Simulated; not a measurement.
Base system: InAs in the zinc blende structure (space group F-43m, No. 216; a = 6.0869 Å).

Perturbation: every In is replaced by Al, then cell and atoms are relaxed.

Levels (PAW): PBEsol (420 eV, scalar-relativistic without spin-orbit coupling); r2SCAN (500 eV, no spin-orbit coupling).

The geometry is relaxed with PBEsol.

- PBEsol gap character = indirect, Γ → X
- PBEsol lowest conduction level above the VBM at special points = X 1.34 eV; Γ 1.91 eV; L 2.05 eV; K 2.16 eV
- PBEsol pressure = 0.0 kbar

With r2SCAN at the same geometry, the gap character is still indirect, Γ → X; the lowest conduction level above the VBM at special points changes from X 1.34 eV; Γ 1.91 eV; L 2.05 eV; K 2.16 eV to X 1.81 eV; Γ 2.65 eV; L 2.63 eV; K 2.64 eV; the pressure goes from zero to 1.3 kbar.

Single points use the geometry relaxed with PBEsol. Their cutoffs differ, which shifts pressures a little. Stability against distortions was not tested. All final runs are without spin polarisation. The zero or small gap of InAs can change with the level of theory.
